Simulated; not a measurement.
The reference is KBr in the rock salt structure (space group Fm-3m, No. 225; a = 6.7052 Å). Axes: x, y, z lie along the cube axes.

Method: PBE, PAW, 420 eV (no spin-orbit coupling).

Base values:

| Property | Value |
|---|---|
| Band gap | 4.31 eV |
| Electron mass | 0.39 mₑ (at Γ) |
| Volume per atom | 37.68 Å³ |

It is then changed as follows: uniaxial stress, 1 GPa tension along z, with the cell and atoms free to relax against it.

Question: What happens to the band gap, electron mass, energy relative to the base and volume per atom?

Answer: The band gap shrinks by 0.09 eV to 4.22 eV; the electron mass goes from 0.39 mₑ (at Γ) to 0.38 mₑ along z, 0.41 mₑ across (at Γ); the energy rises by 6.5 meV/atom; the volume per atom goes up by 1.355 Å³, from 37.68 Å³ to 39.04 Å³.

Load acts through the strain it causes; cell and atoms are relaxed under it. Effective masses come from finite differences of ±0.01 Å⁻¹. Stability under load was not tested beyond the relaxation.
